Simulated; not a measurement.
Relaxation of an S vacancy at one site in zinc-blende ZnS, neutral cell, from a start with the atoms near the vacancy moved at random. Method: PBE, PAW (plane waves to 420 eV).

Input file:

Input:
```yaml
crystal:
  lattice:
    - [10.88716128, 0.0, 0.0]
    - [0.0, 10.88716128, 0.0]
    - [0.0, 0.0, 10.88716128]
  atoms:
    - { symbol: Zn, position: [0.000231, 0.0006162, -0.0006536] }
    - { symbol: Zn, position: [-0.0026047, -0.0042529, 0.5043122] }
    - { symbol: Zn, position: [-0.0011503, 0.5013206, -0.0006892] }
    - { symbol: Zn, position: [-0.0001179, 0.5006019, 0.5006986] }
    - { symbol: Zn, position: [0.4998791, -0.0015462, -0.0002706] }
    - { symbol: Zn, position: [0.5002533, 0.0004009, 0.4994162] }
    - { symbol: Zn, position: [0.5000923, 0.5007235, 0.0004431] }
    - { symbol: Zn, position: [0.5011817, 0.5005897, 0.5014719] }
    - { symbol: S, position: [0.1255226, 0.1251686, 0.8753208] }
    - { symbol: S, position: [0.1241665, 0.624963, 0.3756453] }
    - { symbol: S, position: [0.1244742, 0.6253257, 0.8751425] }
    - { symbol: S, position: [0.6248507, 0.1254697, 0.3750355] }
    - { symbol: S, position: [0.6243046, 0.1251367, 0.8757357] }
    - { symbol: S, position: [0.6248955, 0.6248311, 0.3754097] }
    - { symbol: S, position: [0.6251813, 0.6257191, 0.8754439] }
    - { symbol: Zn, position: [-0.0041385, 0.2580352, 0.2552468] }
    - { symbol: Zn, position: [0.0012547, 0.2500212, 0.7510139] }
    - { symbol: Zn, position: [-0.0005746, 0.7493481, 0.2510575] }
    - { symbol: Zn, position: [-0.0016187, 0.7497722, 0.7512979] }
    - { symbol: Zn, position: [0.5006774, 0.249981, 0.2497068] }
    - { symbol: Zn, position: [0.500477, 0.2512016, 0.7514363] }
    - { symbol: Zn, position: [0.500209, 0.7487101, 0.2496465] }
    - { symbol: Zn, position: [0.4999033, 0.7499773, 0.7500623] }
    - { symbol: S, position: [0.1244622, 0.3743068, 0.1263704] }
    - { symbol: S, position: [0.1257866, 0.3743738, 0.6247906] }
    - { symbol: S, position: [0.1244142, 0.875925, 0.1262095] }
    - { symbol: S, position: [0.1245576, 0.8761047, 0.6246761] }
    - { symbol: S, position: [0.6250813, 0.3745006, 0.1255188] }
    - { symbol: S, position: [0.6251278, 0.374686, 0.6251712] }
    - { symbol: S, position: [0.6249434, 0.8752728, 0.1263577] }
    - { symbol: S, position: [0.6244559, 0.876479, 0.6247147] }
    - { symbol: Zn, position: [0.2492059, -0.0016031, 0.2516632] }
    - { symbol: Zn, position: [0.2497972, 0.0003486, 0.7508313] }
    - { symbol: Zn, position: [0.2490374, 0.5011052, 0.2505821] }
    - { symbol: Zn, position: [0.2512042, 0.501395, 0.7510266] }
    - { symbol: Zn, position: [0.7486443, -0.0000514, 0.2505602] }
    - { symbol: Zn, position: [0.7488054, -0.0001543, 0.7511082] }
    - { symbol: Zn, position: [0.7492912, 0.5008993, 0.2492869] }
    - { symbol: Zn, position: [0.7498983, 0.4998155, 0.7511628] }
    - { symbol: S, position: [0.374106, 0.1249609, 0.1263779] }
    - { symbol: S, position: [0.3741085, 0.1256753, 0.6241378] }
    - { symbol: S, position: [0.3736992, 0.6248605, 0.1258376] }
    - { symbol: S, position: [0.3744387, 0.6252137, 0.6243876] }
    - { symbol: S, position: [0.8754481, 0.1247354, 0.1260334] }
    - { symbol: S, position: [0.8758759, 0.1254162, 0.6250483] }
    - { symbol: S, position: [0.8755136, 0.6259246, 0.1260493] }
    - { symbol: S, position: [0.8749615, 0.6249522, 0.6251386] }
    - { symbol: Zn, position: [0.2498672, 0.2500121, -0.0000698] }
    - { symbol: Zn, position: [0.2540475, 0.2518419, 0.4950903] }
    - { symbol: Zn, position: [0.2506018, 0.7494144, -0.0005307] }
    - { symbol: Zn, position: [0.2493893, 0.7489701, 0.500227] }
    - { symbol: Zn, position: [0.7493417, 0.2506929, -0.0006453] }
    - { symbol: Zn, position: [0.7488963, 0.2500212, 0.5003068] }
    - { symbol: Zn, position: [0.7493927, 0.7507831, 0.0002153] }
    - { symbol: Zn, position: [0.7486538, 0.7490116, 0.5018644] }
    - { symbol: S, position: [0.3747926, 0.3748576, 0.3749619] }
    - { symbol: S, position: [0.3744267, 0.3752074, 0.8758867] }
    - { symbol: S, position: [0.3735407, 0.8758126, 0.3754058] }
    - { symbol: S, position: [0.3740092, 0.8754697, 0.8747369] }
    - { symbol: S, position: [0.8755918, 0.3741271, 0.3751882] }
    - { symbol: S, position: [0.8759503, 0.3739797, 0.8752139] }
    - { symbol: S, position: [0.8750484, 0.8756957, 0.375955] }
    - { symbol: S, position: [0.8752579, 0.8765368, 0.8757416] }
  symmetry: { detect: false }
basis:
  ecutwfc: 420
  ecutrho_ratio: 4
  xc_grid: 2
kpoints:
  mp_grid: { grid: [1, 1, 1] }
hamiltonian:
  xc: pbe
  dispersion: none
  pseudopotentials: { kind: paw }
scf:
  occupations: { method: fermi_dirac, width: 0.01 }
  n_extra_bands: 22
  lower_state_search: "off"
relax:
  f_tol: 0.025
  max_steps: 70
  adjacent_minimum: "off"
  escape_saddle: false
output:
  forces: true
```

Output (shortened: later set-up and iteration lines, positions, band rows, forces cut):

```
Relaxation: its limit of steps is 70 (relax.max_steps)
WARN dft: RAYON_NUM_THREADS=4 ignored (pool sized by the plan → 4); use --threads N
Pseudopotentials: kind: paw
Pseudopotential: Zn, paw, valence charge 12
Pseudopotential: S, paw, valence charge 6
Functional definition: PBE
Crystal: 63 atoms, lattice volume = 1290.458 Å³
Basis set: ecut = 420 eV, 25269 PW (Γ), exchange–correlation on 150×150×150 points (8 copies of the dense FFT grid, shifted against one another)
Bands: 307, of which v1, the nominal top of the filled ones, is band 285 counted from 1 (284 counted from 0)
Symmetry: 1 space group operations
k-points: 1
Initial density: superposition of atomic densities (neutral atoms: chi_scale 0, normalization atom), corrected by the library's trained network
Initial wavefunctions: pseudopotential atomic-orbital guess
Eigensolver: davidson (1 slots, one band per worker (no LLC map))
Functional: x = pbe(κ = 0.804, μ = 0.2195149727645171), c = pbe(β = 0.06672455060314922)
SCF iter   1: F=—  HF=-134220.501882 eV  |F-HF|=—  |Δ(HF+E_count)|=         —  Δρ=1.29e-3  dr2=1.88e-1  ethr=1.77e-3  ⟨swp⟩=5.0  Hψ=1294  notcnv=0  defer=3
all-band conjugate gradients solve this SCF's bands
preconditioner: auto → Resta (q_TF=auto, 2.381 Å⁻¹)
SCF iter   2: F=—  HF=-134220.474093 eV  |F-HF|=—  |Δ(HF+E_count)|=   2.78e-2  Δρ=8.52e-4  dr2=7.05e-2  ethr=3.29e-5  ⟨swp⟩=2.0  Hψ=385  notcnv=0  defer=18
SCF iter   3: F=—  HF=-134220.461367 eV  |F-HF|=—  |Δ(HF+E_count)|=   1.27e-2  Δρ=7.42e-4  dr2=6.46e-3  ethr=1.24e-5  ⟨swp⟩=4.0  Hψ=553  notcnv=0  defer=18
SCF iter   4: F=—  HF=-134220.458008 eV  |F-HF|=—  |Δ(HF+E_count)|=   3.36e-3  Δρ=2.55e-4  dr2=1.62e-3  ethr=1.13e-6  ⟨swp⟩=2.0  Hψ=565  notcnv=0  defer=18
SCF iter   5: F=—  HF=-134220.457890 eV  |F-HF|=—  |Δ(HF+E_count)|=   1.18e-4  Δρ=7.69e-5  dr2=1.92e-4  ethr=2.84e-7  ⟨swp⟩=2.0  Hψ=543  notcnv=0  defer=18
SCF iter   6: F=—  HF=-134220.457936 eV  |F-HF|=—  |Δ(HF+E_count)|=   4.69e-5  Δρ=2.62e-5  dr2=1.61e-5  ethr=3.37e-8  ⟨swp⟩=2.0  Hψ=531  notcnv=0  defer=18
SCF iter   7: F=-134220.457936 eV  HF=-134220.457946 eV  |F-HF|=9.58e-6  |Δ(HF+E_count)|=   9.19e-6  Δρ=2.57e-5  dr2=5.97e-6  ethr=2.74e-9  ⟨swp⟩=4.0  Hψ=1144  notcnv=0
SCF 1 converged in 7 iterations: F = -134220.457936 eV  dr2 = 5.97e-6
relax step   1: F+E_penalty+E_count = -134220.45793603 eV  Δ(F+E_penalty+E_count) = +0.000e0 eV  Δτ_max = 0.0000 Å  (7 SCF iters, dr2 threshold 1.56e-5 eV, accepted)
density extrapolation: transplant  |δρ|_rms = 2.968e-2 e/Å³  SAD shift = 2.412e-1 e/Å³
SCF 2 converged in 6 iterations: F = -134220.654498 eV  dr2 = 8.00e-6
relax step   2: F+E_penalty+E_count = -134220.65449784 eV  Δ(F+E_penalty+E_count) = -1.966e-1 eV  Δτ_max = 0.1244 Å  (6 SCF iters, dr2 threshold 3.07e-5 eV, accepted)
density extrapolation: transplant  |δρ|_rms = 2.978e-2 e/Å³  SAD shift = 3.492e-1 e/Å³
SCF 3 converged in 8 iterations: F = -134220.768715 eV  dr2 = 1.29e-6
relax step   3: F+E_penalty+E_count = -134220.76871456 eV  Δ(F+E_penalty+E_count) = -1.142e-1 eV  Δτ_max = 0.1949 Å  (8 SCF iters, dr2 threshold 1.18e-5 eV, accepted)
density extrapolation: transplant  |δρ|_rms = 2.990e-2 e/Å³  SAD shift = 5.872e-2 e/Å³
SCF 4 converged in 7 iterations: F = -134220.773090 eV  dr2 = 9.51e-8
relax step   4: F+E_penalty+E_count = -134220.77309037 eV  Δ(F+E_penalty+E_count) = -4.376e-3 eV  Δτ_max = 0.0237 Å  (7 SCF iters, accepted)
density extrapolation: transplant  |δρ|_rms = 2.989e-2 e/Å³  SAD shift = 2.151e-2 e/Å³
SCF 5 converged in 6 iterations: F = -134220.774304 eV  dr2 = 9.64e-8
relax step   5: F+E_penalty+E_count = -134220.77430366 eV  Δ(F+E_penalty+E_count) = -1.213e-3 eV  Δτ_max = 0.0102 Å  (6 SCF iters, accepted)
SCF converged after 6 iterations
Free energy (F): -134220.774304 eV
Harris-Foulkes:  -134220.774304 eV  (|F-HF|=2.40e-8)
Internal energy: -134220.774304 eV  (E = F + TS)
E sigma→0 (E₀):  -134220.774304 eV
Fermi energy:    6.487094 eV
--- Per-component energies (eV) ---
  E_band       = -29.443230
  E_kinetic    = 7496.299149
  E_local      = -65796.791861  (includes V_loc(G=0)·N_el)
  E_nonlocal   = 20549.488223
  E_hartree    = 27487.041945
  E_xc         = -7387.326571
  E_vxc        = -4356.178156  (∫ρ·V_xc dr)
  E_paw        = -77126.967311  (= ΣΔE_a)
  E_vpaw       = -12896.333637  (= ΣTr[D̂ρ^β])
  E_aug_tail   = -0.011259  (compensation charges beyond the density's cutoff)
  E_ewald      = -39442.506618
  E_smearing   = -0.000000  (= −TS)
  E_closure    = -0.000000  (closes the sum)
  Σ components = -134220.774304   (vs F -134220.774304, Δ=0.00e0)
  [band-id]    e_kinetic+e_local+e_nonlocal+2·e_hartree+e_vxc+e_vpaw+e_augmentation_tail = -29.443651   (vs E_band -29.443230, Δ=-4.20e-4)
--- Band table ---
  band table: none
--- Relaxed structure (5 steps of the walk, 5 accepted, 0 SCFs on fresh bases) ---
```
